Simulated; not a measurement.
A 55-atom cell of C interstitial in bcc Nb, charge 0, off equilibrium (a step of a relaxation). Method: PBE, PAW (plane waves to 420 eV). 4×4×4 shifted k-points, no spin polarisation. The relaxation began from host sites. No random moves were made, so the site's symmetry is held. Other starts of this defect can end lower.

```
55
Lattice="9.933 0.000 0.000 0.000 9.933 0.000 0.000 0.000 9.933" Properties=species:S:1:pos:R:3 pbc="T T T"
Nb    -0.060    -0.019    -0.049
Nb     1.544     1.774     1.655
Nb    -0.060    -0.019     3.360
Nb     1.606     1.674     5.026
Nb    -0.047    -0.019     6.622
Nb     1.606     1.674     8.217
Nb    -0.077     3.386    -0.100
Nb     1.647     4.948     1.655
Nb    -0.077     3.386     3.411
Nb     1.658     5.006     4.981
Nb    -0.012     3.331     6.622
Nb     1.658     5.006     8.262
Nb    -0.015     6.583     0.003
Nb     1.496     8.166     1.655
Nb    -0.015     6.583     3.308
Nb     1.555     8.202     5.043
Nb    -0.019     6.610     6.622
Nb     1.555     8.202     8.200
Nb     3.311    -0.118    -0.112
Nb     5.078     1.774     1.655
Nb     3.311    -0.118     3.423
Nb     5.015     1.674     5.026
Nb     3.311    -0.038     6.622
Nb     5.015     1.674     8.217
Nb     3.311     3.422    -0.160
Nb     4.975     4.948     1.655
Nb     3.311     3.422     3.471
Nb     4.963     5.006     4.981
Nb     3.311     3.329     6.622
Nb     4.963     5.006     8.262
Nb     3.311     6.640    -0.008
Nb     5.126     8.166     1.655
Nb     3.311     6.640     3.319
Nb     5.067     8.202     5.043
Nb     3.311     6.644     6.622
Nb     5.067     8.202     8.200
Nb     6.682    -0.019    -0.049
Nb     8.277     1.693     1.655
Nb     6.682    -0.019     3.360
Nb     8.277     1.675     5.013
Nb     6.668    -0.019     6.622
Nb     8.277     1.675     8.231
Nb     6.699     3.386    -0.100
Nb     8.277     4.944     1.655
Nb     6.699     3.386     3.411
Nb     8.277     4.979     4.985
Nb     6.633     3.331     6.622
Nb     8.277     4.979     8.258
Nb     6.637     6.583     0.003
Nb     8.277     8.259     1.655
Nb     6.637     6.583     3.308
Nb     8.277     8.257     4.978
Nb     6.641     6.610     6.622
Nb     8.277     8.257     8.265
C      3.311     0.828     1.655
```

**Question.** Which atoms (counted from 1) feel the largest forces, and how much energy is released by the end of this relaxation?

**Answer.** 
```
atom     Fx     Fy     Fz  size (eV/Å)
----  -----  -----  -----  -----------
Nb2   -1.04   0.10   0.00         1.04
Nb21   0.00  -0.10   1.04         1.04
Nb19   0.00  -0.10  -1.04         1.04
Nb20   1.04   0.10   0.00         1.04
```
Relaxation lowers the energy by 1.09 eV.
